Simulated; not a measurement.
Start from WS2 in the 2H-MoS2 type structure (space group P6_3/mmc, No. 194; layered, stacked along the Cartesian z axis).

```xyz
6
Lattice="3.1541 0.0000 0.0000 -1.5770 2.7315 0.0000 0.0000 0.0000 12.1373" Properties=species:S:1:pos:R:3 pbc="T T T"
W      0.0000     1.8210     3.0343
W      1.5770     0.9105     9.1030
S      0.0000     1.8210     7.5283
S      1.5770     0.9105     1.4596
S      1.5770     0.9105     4.6091
S      0.0000     1.8210    10.6777
```

Cartesian axes are those of the cell as printed.

The values are results of an electronic-structure code, PBE-D3(BJ), PAW, cutoff 420 eV, without spin-orbit coupling, not measurements.

Before the change:

```
Property                               Value
---------------------  ---------------------
Smallest direct gap                  1.83 eV
Band gap                             0.88 eV
Valence-band top at Γ  0.00, -1.30, -1.42 eV
```

Perturbation: strain tensor (xx, yy, zz, yz, xz, xy) = (−0.44, −1.67, +2.01, −0.42, −0.42, −1.21) %; the atoms relax in the strained cell.

### Question
What happens to the smallest direct gap, band gap, largest internal atomic displacement and valence-band top at Γ?

### Answer
The smallest direct gap goes up by 0.17 eV (1.83 eV → 2.00 eV); the band gap grows by 0.11 eV to 0.99 eV; the largest internal atomic displacement comes out as 0.031 Å; the valence-band top at Γ (three highest levels, from the VBM) goes from 0.00, -1.30, -1.42 eV to 0.00, -1.29, -1.52 eV.

With W present, leaving out spin-orbit coupling can change the band edges. Gaps are read on the SCF mesh and a high-symmetry path. Stability against distortions was not tested.
